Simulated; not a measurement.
### Question
Name crystals whose logarithmic mean phonon energy lies between 4.9 and 7.6 meV and whose mean free path at 300 K lies between 8.2 and 12.7 nm, by PBEsol, DFPT electron-phonon coupling, linearised Boltzmann equation.

### Answer
Many crystals can fit; among those computed here:
- MgTl (Pm-3m): 6.1 meV, 10.2 nm
- AuSn (P6_3/mmc): 6.7 meV, 10.4 nm

Metals; harmonic phonons alone scatter; means over directions. The mean free path is weighted by the current that each state carries. Halving the electron mesh moves these values by up to 6 %; q meshes are mostly untested. Some of the runs warned that the eigensolver left states short of its tolerance. Spin-orbit coupling is left out.

Formula and space group known from diffraction (Crystallography Open Database), not checked to be the room-temperature form: AuSn (P6_3/mmc), MgTl (Pm-3m). The missing spin-orbit coupling matters most for AuSn (P6_3/mmc), MgTl (Pm-3m).
